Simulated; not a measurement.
```yaml
crystal:
  lattice:
    - [4.05412, 0.00000, 0.00000]
    - [0.00000, 4.05412, 0.00000]
    - [0.00000, 0.00000, 4.15142]
  atoms:
    - { symbol: K, position: [0.00000, 0.00000, 0.00000] }
    - { symbol: Mg, position: [0.50000, 0.50000, 0.50000] }
    - { symbol: F, position: [0.50000, 0.00000, 0.50000] }
    - { symbol: F, position: [0.00000, 0.50000, 0.50000] }
    - { symbol: F, position: [0.50000, 0.50000, 0.00000] }
```

No spin polarisation.

The values are results of an electronic-structure code, PBE, PAW, cutoff 420 eV, no SOC, not measurements. Settings: 8×8×8 k-points, 0.05 eV Fermi–Dirac smearing.

Problem. Predict the band gap and electron mass.

Solution. 
- Band gap = 6.78 eV
- Electron mass = 0.52 mₑ (at Γ)

The cells carry an imposed strain or load. Masses are band curvatures over ±0.01 Å⁻¹ around the edge. Whether these cells are dynamically stable was not tested. The cell was made from KMgF3 in the cubic perovskite structure (space group Pm-3m, No. 221) by this change: uniaxial strain ε_zz = +2.40 %.
